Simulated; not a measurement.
Start of a relaxation of (GaAs)2/(InP)2 zinc blende (110) superlattice on Ge (the substrate's cell is 0.3 % off cubic on its mesh, so the two in-plane strains differ):

```yaml
crystal:
  lattice:
    - [4.07765, 0.00000, 0.00000]
    - [0.00000, 5.75065, 0.00000]
    - [0.00000, 0.00000, 8.38395]
  atoms:
    - { symbol: Ga, position: [0.00000, 0.00000, 0.00000] }
    - { symbol: As, position: [0.50000, 0.25000, 0.00000] }
    - { symbol: Ga, position: [0.50000, 0.50000, 0.24246] }
    - { symbol: As, position: [0.00000, 0.75000, 0.24246] }
    - { symbol: In, position: [0.00000, 0.00000, 0.49246] }
    - { symbol: P, position: [0.50000, 0.25000, 0.49246] }
    - { symbol: In, position: [0.50000, 0.50000, 0.75000] }
    - { symbol: P, position: [0.00000, 0.75000, 0.75000] }
```

Method: PBE (plane waves to 420 eV, PAW). Spin–orbit coupling is left out. Its k-point mesh 8×6×4, Fermi–Dirac width 0.01 eV.

Held fixed: cell quantities a, b, angles; free forces relaxed under 0.02 eV/Å.

What does it relax into, and how much energy is released?

The energy falls by 0.308 eV, and the end has space group Pmn2_1, which the start had and the run cannot lower.

```yaml
crystal:
  lattice:
    - [4.07765, 0.00000, 0.00000]
    - [0.00000, 5.75065, 0.00000]
    - [0.00000, 0.00000, 8.34700]
  atoms:
    - { symbol: Ga, position: [0.00000, 0.98855, 0.99733] }
    - { symbol: As, position: [0.50000, 0.23343, 0.00561] }
    - { symbol: Ga, position: [0.50000, 0.48855, 0.24513] }
    - { symbol: As, position: [0.00000, 0.73343, 0.23685] }
    - { symbol: In, position: [0.00000, 0.00687, 0.49378] }
    - { symbol: P, position: [0.50000, 0.27115, 0.48728] }
    - { symbol: In, position: [0.50000, 0.50687, 0.74868] }
    - { symbol: P, position: [0.00000, 0.77115, 0.75519] }
```
